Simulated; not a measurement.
Terminations of the (10-11) face of alpha quartz against the chemical potential of O. Δμ(O) runs from -4.16 eV (Si-rich) to 0 (O-rich), a span set by the bulk's formation energy; reservoirs: ½ O2(g), silicon. Values are surface energies in J/m², without vibrational terms. Labels give the top and bottom planes; other terminations than these are not in the comparison. Each slab is a dry bulk cut relaxed in a 1×1 cell; reconstructions, which can lower quartz surfaces' energies strongly, were not searched for.

All values below come from PBE (plane waves to 420 eV, PAW).

Terminations: O / O (stoichiometric); 2 O + Si / 2 O + Si (excess 1 Si).

Q: Which termination is lowest at each limit, and at what surface energy?

A: Si-rich: 2 O + Si / 2 O + Si (excess 1 Si), 1.81 J/m²; O-rich: O / O (stoichiometric), 2.05 J/m².
